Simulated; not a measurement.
Terminations of the (111)A surface of zinc-blende InAs (In plane on top), measured from the surface '2x2 with 3 H on 4 top atoms'. Atoms come from or go to: Al: fcc Al, As: rhombohedral As, Br: ½ Br2(g), H: ½ H2(g), In: tetragonal indium. ΔE is the energy of forming the row's surface from that one (negative: more stable at these reservoirs); the vacuum level's shift is aligned on the shared bottom. No zero-point or thermal terms. These are constructed structures in small cells; real faces may alloy, dewet or reconstruct in larger ones, and not all known structures of the face are among them. Slabs of about 15 Å with all that they carry, Fermi-Dirac smearing of 0.025 eV. Bottom of the slabs: H caps. Relaxed from the named starts with such symmetry as they have, on meshes of like density; energies extrapolated to zero smearing; no spin-orbit coupling, no U. Spin-polarised runs, if any, are marked in brackets, and their order is one that fits the cell; the others ran without spin. Where a second, spin-polarised start was run, the lower counts. A dash marks a value that is undefined for that row (no clear gap, or no work function of a gapped slab) or was not read reliably on its mesh.

All values below come from PBE (plane waves to 420 eV, PAW).

| surface | atoms added per 1x1 | ΔE per 1x1 (eV) | shift of the vacuum level (eV) | work function (eV) |
|---|---|---|---|---|
| 2x2 In adatom at T4 | -0.75 H, +0.25 In | 0.12 | -0.93 | 4.17 |
| 2x2 with 1 H on 4 top atoms | -0.5 H | ? | -0.80 | 4.02 |
| 2x2 As adatom at H3 | +0.25 As, -0.75 H | ? | -0.45 | 4.82 |
| As trimer, 2x2 | +0.75 As, -0.75 H | ? | 0.06 | – |
| 2x2 Al adatom at H3 | +0.25 Al, -0.75 H | ? | -1.15 | 4.11 |
| Br on every top atom [spin start, no net moment] | +1 Br, -0.75 H | -1.39 | 1.60 | 6.95 |

Some entries are withheld; supply them.


- 2x2 with 1 H on 4 top atoms, ΔE per 1x1 (eV): 0.18
- 2x2 As adatom at H3, ΔE per 1x1 (eV): 0.08
- As trimer, 2x2, ΔE per 1x1 (eV): -0.18
- 2x2 Al adatom at H3, ΔE per 1x1 (eV): 0.29
